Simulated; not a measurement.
Consider BaF2 in the fluorite structure (space group Fm-3m, No. 225; a = 6.137 Å).

Now apply this change: a fraction x = 0.5 of the Ba sites is given to Ca, ordered in a cell of 6 atoms (starting symmetry R-3m) and fully relaxed.

Levels (PAW): PBEsol (420 eV, spin-orbit coupling left out); r2SCAN (500 eV, spin-orbit coupling left out); HSE06 (420 eV, no spin-orbit coupling).

At the geometry relaxed with PBEsol, these levels gave the following band gaps, in shuffled order: (a) 7.30 eV, (b) 8.67 eV, (c) 6.53 eV.

### Question
Match each gap to its level.

### Answer
(a) r2SCAN; (b) HSE06; (c) PBEsol.

Single points use the geometry relaxed with PBEsol. The hybrid gap comes from the SCF mesh plus the semilocal run's edge points and a few special points and is an upper bound. Each cell is one ordered arrangement of few atoms, which overstates ordering effects compared with a random alloy. Whether these cells are dynamically stable was not tested.
